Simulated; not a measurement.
A run: Mg2FeH6 with a change (isotropic strain −5.39 %); PBEsol, PAW, 420 eV (spin-orbit coupling left out).

Input:

Input:
```yaml
crystal:
  lattice:
    - [0, 3.0010521023, 3.0010521023]
    - [3.0010521023, 0, 3.0010521023]
    - [3.0010521023, 3.0010521023, 0]
  atoms:
    - { symbol: Mg, position: [0.25, 0.25, 0.25] }
    - { symbol: Mg, position: [0.75, 0.75, 0.75] }
    - { symbol: Fe, position: [0, 0, 0] }
    - { symbol: H, position: [0.7556090715, 0.2443909285, 0.7556090715] }
    - { symbol: H, position: [0.2443909285, 0.7556090715, 0.2443909285] }
    - { symbol: H, position: [0.7556090715, 0.2443909285, 0.2443909285] }
    - { symbol: H, position: [0.2443909285, 0.7556090715, 0.7556090715] }
    - { symbol: H, position: [0.7556090715, 0.7556090715, 0.2443909285] }
    - { symbol: H, position: [0.2443909285, 0.2443909285, 0.7556090715] }
basis: { ecutwfc: 420, ecutrho_ratio: 4, xc_grid: 2, fft_grid_basis: typed }
kpoints: { mp_grid: { grid: [9, 9, 9] } }
hamiltonian:
  xc: pbesol
  dispersion: none
  pseudopotentials: { kind: paw }
scf: { occupations: { method: fermi_dirac, width: 0.05 }, convergence: { dr2_threshold: 0.0000000009 } }
relax: { f_tol: 0.005, max_steps: 50 }
output: { forces: true, stress: true }
checkpoint: { write: state.ck, write_every: 1000 }
```

Output (explanatory and most iteration lines left out):

```
Relaxation: its limit of steps is 50 (relax.max_steps)
Pseudopotential: Mg, paw, valence charge 10
Pseudopotential: Fe, paw, valence charge 16
Pseudopotential: H, paw, valence charge 1
Crystal: 9 atoms, lattice volume = 54.057 Å³
Basis set: ecut = 420 eV, 1067 PW (Γ), exchange–correlation on 60×60×60 points (8 copies of the dense FFT grid, shifted against one another)
Bands: 30, of which v1, the nominal top of the filled ones, is band 21 counted from 1 (20 counted from 0)
Symmetry: 48 space group operations
Space group: Fm-3m (ITA 225), of the structure as read, at distance tolerance 3.8e-5 Å
k-points: 35 of 729
Functional: x = pbesol(κ = 0.804, μ = 0.12345679012345678), c = pbesol(β = 0.046)
SCF iter   1: F=—  HF=-8369.383515 eV  |F-HF|=—  |Δ(HF+E_count)|=         —  Δρ=1.24e-2  dr2=4.49e-2  ethr=1.77e-3  ⟨swp⟩=5.9  Hψ=4467  notcnv=0  defer=16
SCF iter   2: F=—  HF=-8369.370047 eV  |F-HF|=—  |Δ(HF+E_count)|=   1.35e-2  Δρ=5.17e-3  dr2=7.59e-3  ethr=1.07e-4  ⟨swp⟩=2.7  Hψ=1810  notcnv=0  defer=100
SCF 1 converged in 7 iterations: F = -8369.367675 eV  dr2 = 6.28e-12
relax step   1: F+E_penalty+E_count = -8369.36767461 eV  Δ(F+E_penalty+E_count) = +0.000e0 eV  max|allowed force component| = 1.030e0 eV/Å  Δτ_max = 0.0000 Å  (7 SCF iters, accepted)
Crystal: 9 atoms, lattice volume = 54.057 Å³
SCF iter   1: F=—  HF=-8369.538029 eV  |F-HF|=—  |Δ(HF+E_count)|=         —  Δρ=1.27e-2  dr2=1.13e-1  ethr=2.65e-4  ⟨swp⟩=1.0  Hψ=3334  notcnv=0  defer=97
SCF iter   2: F=—  HF=-8369.524816 eV  |F-HF|=—  |Δ(HF+E_count)|=   1.32e-2  Δρ=5.54e-3  dr2=2.01e-2  ethr=2.65e-4  ⟨swp⟩=2.0  Hψ=1163  notcnv=0  defer=97
SCF 2 converged in 7 iterations: F = -8369.522321 eV  dr2 = 3.71e-11
relax step   2: F+E_penalty+E_count = -8369.52232073 eV  Δ(F+E_penalty+E_count) = -1.546e-1 eV  max|allowed force component| = 3.327e-1 eV/Å  Δτ_max = 0.0383 Å  (7 SCF iters, accepted)
Crystal: 9 atoms, lattice volume = 54.057 Å³
SCF iter   1: F=—  HF=-8369.545214 eV  |F-HF|=—  |Δ(HF+E_count)|=         —  Δρ=5.33e-3  dr2=2.02e-2  ethr=5.89e-4  ⟨swp⟩=3.9  Hψ=2063  notcnv=0  defer=91
SCF iter   2: F=—  HF=-8369.542730 eV  |F-HF|=—  |Δ(HF+E_count)|=   2.48e-3  Δρ=2.39e-3  dr2=3.74e-3  ethr=4.81e-5  ⟨swp⟩=1.0  Hψ=1330  notcnv=0  defer=92
SCF 3 converged in 6 iterations: F = -8369.542273 eV  dr2 = 2.72e-10
relax step   3: F+E_penalty+E_count = -8369.54227318 eV  Δ(F+E_penalty+E_count) = -1.995e-2 eV  max|allowed force component| = 4.100e-2 eV/Å  Δτ_max = 0.0180 Å  (6 SCF iters, accepted)
Crystal: 9 atoms, lattice volume = 54.057 Å³
SCF iter   1: F=—  HF=-8369.542653 eV  |F-HF|=—  |Δ(HF+E_count)|=         —  Δρ=7.46e-4  dr2=3.99e-4  ethr=1.03e-5  ⟨swp⟩=2.7  Hψ=1932  notcnv=0  defer=92
SCF iter   2: F=—  HF=-8369.542604 eV  |F-HF|=—  |Δ(HF+E_count)|=   4.93e-5  Δρ=3.33e-4  dr2=7.26e-5  ethr=9.50e-7  ⟨swp⟩=1.0  Hψ=1330  notcnv=0  defer=92
SCF 4 converged in 6 iterations: F = -8369.542596 eV  dr2 = 4.41e-12
relax step   4: F+E_penalty+E_count = -8369.54259631 eV  Δ(F+E_penalty+E_count) = -3.231e-4 eV  max|allowed force component| = 1.273e-4 eV/Å  Δτ_max = 0.0026 Å  (6 SCF iters, accepted)
SCF converged after 6 iterations
Free energy (F): -8369.542596 eV
Internal energy: -8369.542596 eV  (E = F + TS)
E sigma→0 (E₀):  -8369.542596 eV
Fermi energy:    9.948406 eV
--- Forces (eV/Å), atoms counted from 1 ---
  atom   1  Mg    -0.00000000    -0.00000000     0.00000000
  atom   2  Mg     0.00000000    -0.00000000     0.00000000
  atom   3  Fe    -0.00000000     0.00000000    -0.00000000
  atom   4  H     -0.00000000    -0.00012728     0.00000000
  atom   5  H      0.00000000     0.00012728     0.00000000
  atom   6  H      0.00012728    -0.00000000    -0.00000000
  atom   7  H     -0.00012728     0.00000000     0.00000000
  atom   8  H     -0.00000000     0.00000000    -0.00012728
  atom   9  H      0.00000000     0.00000000     0.00012728
--- Stress (GPa, compression-positive) ---
       19.078583       0.000000       0.000000
        0.000000      19.078583      -0.000000
        0.000000       0.000000      19.078583
  P = ⅓ Tr σ = 19.0786 GPa (190.786 kbar)
--- Relaxed structure (4 steps of the walk, 4 accepted, 0 SCFs on fresh bases) ---
  atoms:
    - { symbol: Mg, position: [0.25, 0.25, 0.25] }
    - { symbol: Mg, position: [0.7499999999999999, 0.7499999999999999, 0.7499999999999999] }
    - { symbol: Fe, position: [-1.0115672702359307e-18, -2.247927267190957e-19, 4.977553234494263e-19] }
    - { symbol: H, position: [0.7457913469846975, 0.2542086530153025, 0.7457913469846975] }
    - { symbol: H, position: [0.2542086530153025, 0.7457913469846975, 0.2542086530153025] }
    - { symbol: H, position: [0.7457913469846975, 0.2542086530153025, 0.2542086530153025] }
    - { symbol: H, position: [0.2542086530153025, 0.7457913469846975, 0.7457913469846975] }
    - { symbol: H, position: [0.7457913469846975, 0.7457913469846975, 0.2542086530153025] }
    - { symbol: H, position: [0.2542086530153025, 0.2542086530153025, 0.7457913469846975] }
```

Each relaxation kept the symmetry of its starting cell; stability was not tested. The cell may lie outside the range where this phase exists. No spin polarisation for Mg2FeH6.
